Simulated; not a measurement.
Start from Mg₂FeH₆ (space group Fm-3m, No. 225; a = 6.359 Å; non-magnetic).

All numbers come from r2SCAN/PAW, no SOC.

One change was made to it. Results:

The lattice parameter a drops by 0.043 Å (6.359 Å → 6.316 Å); the electron mass goes from 2.7 mₑ along k, 0.68 mₑ across (at X) to 2.7 mₑ along k, 0.69 mₑ across (at X); the band gap increases by 0.02 eV to 2.50 eV.

Problem. Which of these changes matches the shifts?
(A) pressure 45 GPa
(B) pressure −1 GPa
(C) pressure 18 GPa
(D) pressure 1.8 GPa

Solution. D, pressure 1.8 GPa. For comparison, the electron mass in the other runs: pressure 18 GPa gives 2.5 mₑ along k, 0.67 mₑ across (at X); pressure −1 GPa gives 2.6 mₑ along k, 0.68 mₑ across (at X); pressure 45 GPa gives 2.3 mₑ along k, 0.69 mₑ across (at X).

Load acts through the strain it causes; cell and atoms are relaxed under it. Masses are band curvatures over ±0.01 Å⁻¹ around the edge. Along k means along the line from Γ to the band edge. Whether these cells are dynamically stable was not tested. No other phases were tried under pressure. Seeded moments were not kept for the base. All final runs are without spin polarisation.
